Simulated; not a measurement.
The starting structures come from a database of crystals and need not be the phases stable at ambient conditions.

By LDA and PBEsol, the system below comes out a metal.

Input:

```xyz
4
Lattice="3.2225 0.0000 0.0000 0.0000 5.9380 0.0000 0.0000 0.0000 5.9204" Properties=species:S:1:pos:R:3 pbc="T T T"
In     3.1941     0.0000     0.0000
In     0.0284     2.9690     2.9602
Sb     2.3299     2.9690     0.0000
Sb     0.8926     0.0000     2.9602
```

Space group of this cell: Pmmn. The cell is taken as given; by PBEsol its mean pressure is -2.8 GPa.

The current runs along the normal of the first two printed vectors. All runs by the program, plane waves and PAW, without spin-orbit coupling; the base is PBEsol.

| run | mean pressure (GPa) | G/A, both spins (10¹⁵ S/m²) |
|---|---|---|
| base | -2.8 | 0.61 |
| all lengths scaled by 0.98 | 0.2 | ___ |
| all lengths scaled by 1.02 | -4.9 | 0.59 |
| lda in place of pbesol | -4.2 | 0.60 |
| lengths across the current scaled by 0.98, ions clamped | -0.9 | 0.63 |
| lengths across the current scaled by 1.02, ions clamped | -4.3 | ___ |
| lengths along the current scaled by 0.97, ions clamped | -1.3 | 0.62 |
| lengths along the current scaled by 1.03, ions clamped | -3.9 | 0.60 |

**Question.** What belongs in the gaps?

**Answer.** 
- all lengths scaled by 0.98, G/A, both spins (10¹⁵ S/m²): 0.65
- lengths across the current scaled by 1.02, ions clamped, G/A, both spins (10¹⁵ S/m²): 0.58
